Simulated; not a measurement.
Cell and atoms of amorphous Zr$_{20}$O$_{43}$B$_{2}$:

```yaml
crystal:
  lattice:
    - [9.51722, 0.09480, 0.18654]
    - [0.09480, 9.24900, 0.44353]
    - [0.18654, 0.44353, 9.49740]
  atoms:
    - { symbol: Zr, position: [0.03345, 0.87184, 0.43499] }
    - { symbol: Zr, position: [0.40455, 0.63010, 0.13414] }
    - { symbol: Zr, position: [0.10485, 0.50159, 0.97382] }
    - { symbol: Zr, position: [0.75959, 0.27112, 0.81746] }
    - { symbol: Zr, position: [0.22799, 0.68384, 0.67915] }
    - { symbol: Zr, position: [0.75506, 0.29025, 0.43622] }
    - { symbol: Zr, position: [0.55346, 0.24646, 0.15237] }
    - { symbol: Zr, position: [0.96959, 0.90206, 0.84638] }
    - { symbol: Zr, position: [0.55882, 0.65985, 0.43446] }
    - { symbol: Zr, position: [0.30301, 0.04273, 0.71736] }
    - { symbol: Zr, position: [0.85225, 0.03522, 0.14769] }
    - { symbol: Zr, position: [0.06990, 0.53107, 0.33147] }
    - { symbol: Zr, position: [0.79396, 0.61614, 0.75348] }
    - { symbol: Zr, position: [0.07620, 0.33655, 0.62621] }
    - { symbol: Zr, position: [0.57822, 0.95996, 0.93422] }
    - { symbol: Zr, position: [0.70562, 0.93451, 0.59816] }
    - { symbol: Zr, position: [0.41955, 0.34086, 0.49049] }
    - { symbol: Zr, position: [0.42659, 0.42517, 0.84825] }
    - { symbol: Zr, position: [0.36986, 0.97351, 0.36851] }
    - { symbol: Zr, position: [0.19885, 0.11148, 0.07690] }
    - { symbol: O, position: [0.09980, 0.14217, 0.72848] }
    - { symbol: O, position: [0.62765, 0.43209, 0.51664] }
    - { symbol: O, position: [0.94002, 0.91119, 0.62461] }
    - { symbol: O, position: [0.33665, 0.13353, 0.50747] }
    - { symbol: O, position: [0.23079, 0.32145, 0.98152] }
    - { symbol: O, position: [0.94275, 0.71965, 0.30257] }
    - { symbol: O, position: [0.16355, 0.97350, 0.28279] }
    - { symbol: O, position: [0.73324, 0.70754, 0.56909] }
    - { symbol: O, position: [0.70545, 0.65093, 0.27487] }
    - { symbol: O, position: [0.30211, 0.60195, 0.89951] }
    - { symbol: O, position: [0.81945, 0.82228, 0.10314] }
    - { symbol: O, position: [0.45156, 0.50318, 0.32389] }
    - { symbol: O, position: [0.97667, 0.67072, 0.85966] }
    - { symbol: O, position: [0.85209, 0.99746, 0.36549] }
    - { symbol: O, position: [0.88092, 0.41989, 0.68818] }
    - { symbol: O, position: [0.51399, 0.77243, 0.00754] }
    - { symbol: O, position: [0.89124, 0.36086, 0.95949] }
    - { symbol: O, position: [0.04611, 0.97171, 0.02387] }
    - { symbol: O, position: [0.75374, 0.16066, 0.62023] }
    - { symbol: O, position: [0.40697, 0.77209, 0.29216] }
    - { symbol: O, position: [0.24631, 0.88003, 0.53974] }
    - { symbol: O, position: [0.96675, 0.46212, 0.15604] }
    - { symbol: O, position: [0.36683, 0.14560, 0.20480] }
    - { symbol: O, position: [0.19438, 0.58766, 0.15524] }
    - { symbol: O, position: [0.14691, 0.47784, 0.74810] }
    - { symbol: O, position: [0.00099, 0.20396, 0.14189] }
    - { symbol: O, position: [0.41291, 0.59435, 0.61930] }
    - { symbol: O, position: [0.09238, 0.65875, 0.50893] }
    - { symbol: O, position: [0.37883, 0.28473, 0.70561] }
    - { symbol: O, position: [0.52291, 0.98294, 0.72089] }
    - { symbol: O, position: [0.81056, 0.06848, 0.90864] }
    - { symbol: O, position: [0.18335, 0.86148, 0.79476] }
    - { symbol: O, position: [0.74173, 0.83302, 0.80750] }
    - { symbol: O, position: [0.95588, 0.36306, 0.43271] }
    - { symbol: O, position: [0.63253, 0.04067, 0.13007] }
    - { symbol: O, position: [0.77238, 0.28456, 0.19453] }
    - { symbol: O, position: [0.55580, 0.88879, 0.46133] }
    - { symbol: O, position: [0.56676, 0.21512, 0.37285] }
    - { symbol: O, position: [0.21248, 0.40478, 0.45917] }
    - { symbol: O, position: [0.48430, 0.44076, 0.05968] }
    - { symbol: O, position: [0.63815, 0.48504, 0.81447] }
    - { symbol: O, position: [0.56937, 0.22847, 0.91985] }
    - { symbol: O, position: [0.34897, 0.03607, 0.93556] }
    - { symbol: B, position: [0.81853, 0.72878, 0.22266] }
    - { symbol: B, position: [0.90511, 0.33065, 0.11402] }
```

Methods: PBE, scalar-relativistic without spin-orbit coupling; r2SCAN, scalar-relativistic without spin-orbit coupling; HSE06, scalar-relativistic without spin-orbit coupling. Neutral PBE cell, which sets geometry, pressure and energy: sampling: a 2×2×2 Γ-centred mesh; Fermi-Dirac width 0.02 eV; no spin polarisation. Exact exchange is cut at the faces of this 9 Å cell, which leaves hybrid gaps a finite-size error.

The cell was made by melting and quenching with the CHGNet potential and then relaxed with DFT. O atoms were pushed apart during the dynamics, to hinder bonds among them. The hot cell started wider than the set density and was brought back towards it in steps. It is the lowest in DFT energy of 2 quenches. It is a model cell: composition and starting density were chosen by hand, and all elements were melted together. No dispersion term was used. The quench was far faster than any real one, so the model tends to hold more defects than a real film. One small periodic cell is one sample of the glass; other quenches scatter about these values. The volume was held where the preparation left it and the shape relaxed. Cycles of charging lowered its energy after that relaxation.

Give the pressure, the energy against reference phases and the spacing of the highest filled and lowest empty levels.


| Quantity | Value |
|---|---|
| Pressure on a 2×2×2 Γ-centred mesh | -0.06 GPa |
| Largest force and stress component on that mesh (the relaxation ran on the zone centre alone) | 0.13 eV/Å and 0.9 GPa |
| Energy relative to monoclinic ZrO2 + B2O3 (P3_121) (lowest mix at this level among the phases computed, not always the ambient ones) | 0.146 eV/atom |
| Level gap on a 2×2×2 Γ-centred mesh (PBE) | 3.65 eV |
| Level gap at the zone centre (PBE) | 3.68 eV |
| Level gap at the zone centre (r2SCAN) | 4.16 eV |
| Level gap at the zone centre (HSE06) | 5.27 eV |
| Distance between the nearest levels spread over more than a fifth of the atoms or a third of the atoms of their main element (six at least) (PBE, zone centre) | 3.76 eV |

At PBE and the zone centre, how localised are the states just below and above the Fermi level (participation number: the atoms over which a state spreads)?

The highest filled state is spread over 11.1 atoms' worth, largest on O31, with weights by element (charge in smoothed Voronoi cells) O 0.95, Zr 0.04, B 0.01. The lowest empty state is spread over 27.8 atoms' worth, largest on Zr11, with weights by element (charge in smoothed Voronoi cells) Zr 0.63, O 0.37, B 0.00.

At PBE the levels at the filled edge of the gap are localised (band-tail or defect states).

Neighbours within Zr-Zr 3.41 Å, Zr-O 2.64 Å, Zr-B 2.63 Å, O-O 1.58 Å, O-B 1.80 Å, B-B 1.97 Å count as bonded. Two cations that share two anions don't count as bonded, nor two that share one unless they lie closer than Zr-Zr 3.32 Å, Zr-B 2.56 Å, B-B 1.80 Å.

Added carriers, by PBE, scalar-relativistic without spin-orbit coupling on the zone centre alone. Charged cells keep the cell fixed and stand in a uniform background, with no image correction, at a width of 0.01 eV; where the count is odd the moment is locked at 1 μB, unless the neutral cell bore moments. Each starts from the undistorted neutral geometry alone. PBE's self-interaction favours spread-out carriers, so it can miss traps that a hybrid finds.

What happens at PBE when the cell takes an extra electron and the atoms relax?

Relaxation lowers the charged cell by 0.25 eV. The largest moves are O41 0.49 Å, O34 0.39 Å, Zr1 0.29 Å, O48 0.20 Å. The level that holds the added charge spreads over 5.6 atoms' worth, most on Zr11 (weight 0.31): a localised (trapped) carrier, which neighbours of that atom can share. Bonds broken: Zr1-O41. Bonds formed: Zr6-O34. Made neutral again at that geometry, the cell lies +0.89 eV from the neutral start.

What happens at PBE when the cell takes a hole and the atoms relax?

Relaxation lowers the charged cell by 0.09 eV. The largest moves are O38 0.06 Å, Zr8 0.06 Å, Zr10 0.05 Å, O31 0.05 Å. The level that was emptied spreads over 12.8 atoms' worth, most on O52 (weight 0.17): a partly localised carrier. No bond crosses its cut-off with a change of over 0.15 Å (metal-metal contacts aside). Made neutral again at that geometry, the cell lies +0.13 eV from the neutral start.
